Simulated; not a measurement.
Reference: TiPbO3 (Pm-3m), PBEsol, rigid bands (plane waves, PAW, scalar-relativistic); axes and stresses refer to this cell.

```
PbTiO3
1.0
    3.91933     0.00000     0.00000
    0.00000     3.91933     0.00000
    0.00000     0.00000     3.91933
Ti Pb O
1 1 3
Cartesian
  1.95966   1.95966   1.95966
  0.00000   0.00000   0.00000
  1.95966   0.00000   1.95966
  0.00000   1.95966   1.95966
  1.95966   1.95966   0.00000
```

The Seebeck coefficient, n-type 1e19 cm⁻³ is -481 μV/K. The Seebeck coefficient, p-type 1e19 cm⁻³ is 303 μV/K and the electron conductivity mass is 0.69 mₑ.

Question: Change: spin-orbit coupling switched on. What happens to Seebeck coefficient, n-type 1e19 cm⁻³, Seebeck coefficient, p-type 1e19 cm⁻³, electron conductivity mass?

Answer: Seebeck coefficient, n-type 1e19 cm⁻³ moves little, to -480 μV/K; Seebeck coefficient, p-type 1e19 cm⁻³ moves little, to 300 μV/K; electron conductivity mass moves little, to 0.71 mₑ.

Masses are for dilute carriers at 300 K, harmonic means over directions unless an axis is named. Seebeck coefficients are for the stated density at 300 K, with one relaxation time for all states and whether or not that doping can be reached. Spin-orbit coupling is left out unless a row names it; without it the gap and masses of crystals with these elements can be far off. 

TiPbO3 (Pm-3m) is not the form stable at room temperature and pressure; it is a metastable, high-pressure, high- or low-temperature or hypothetical form.
